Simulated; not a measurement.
A junction of CsPbCl3 and CsPbBr3 (cubic perovskite type) with the (001) plane, the lattice of CsPbBr3, an extra in-plane strain of -3 %, plain interfaces has a valence offset of +0.62 eV and a conduction offset of -0.40 eV (CsPbBr3 less CsPbCl3; cell of 4/4 layers).

Plane-wave PAW runs of the program at 420 eV without spin–orbit coupling: superlattices relaxed at PBE give the line-up of the potential, and HSE06 the edges of the strained bulks, on coarser meshes and at the points of PBE's edges. Conduction edges are the lowest valleys, and lattices are PBE's, which mostly lie over measured ones. Materials are held in the type named, stable or not, and perovskites are cubic and untilted by symmetry.

The pair is picked from cases where an offset moves by 0.05 eV or more; larger jumps than 0.2 eV per 1 % of strain, or 0.6 eV, are left out as doubtful line-ups.

### Question
How do they change on going to an extra in-plane strain of 0 %, all else kept?

### Answer
The valence offset moves by -0.06 eV to +0.56 eV, and the conduction offset moves by +0.30 eV to -0.10 eV.
